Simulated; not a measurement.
Consider InAs in the zinc blende structure (space group F-43m, No. 216; a = 6.187 Å). Axes: x, y, z lie along the cube axes.

All numbers come from PBE, no SOC.

Strains are applied to the cell and any free atomic positions relax; under biaxial strain the out-of-plane vector relaxes too.

One change was made to it. Results:

The shortest interatomic distance rises by 0.014 Å, from 2.679 Å to 2.693 Å; the energy increases by 3.4 meV/atom; the pressure (mean of the normal stresses, compression positive) goes from zero to -0.7 GPa.

Question: Which of these changes matches the shifts?
A) uniaxial strain ε_zz = +2.94 %
B) biaxial strain +1.67 %, plane normal [001], relaxed out of plane
C) biaxial strain −2.84 %, plane normal [110], relaxed out of plane
D) biaxial strain −4.91 %, plane normal [001], relaxed out of plane

Answer: B, biaxial strain +1.67 %, plane normal [001], relaxed out of plane. For comparison, the energy relative to the base in the other runs: biaxial strain −2.84 %, plane normal [110], relaxed out of plane gives +15 meV/atom; uniaxial strain ε_zz = +2.94 % gives +5.5 meV/atom; biaxial strain −4.91 %, plane normal [001], relaxed out of plane gives +34 meV/atom.

Whether these cells are dynamically stable was not tested. All final runs are without spin polarisation. Gaps under 0.05 eV, about the width of the smearing, are given as zero.
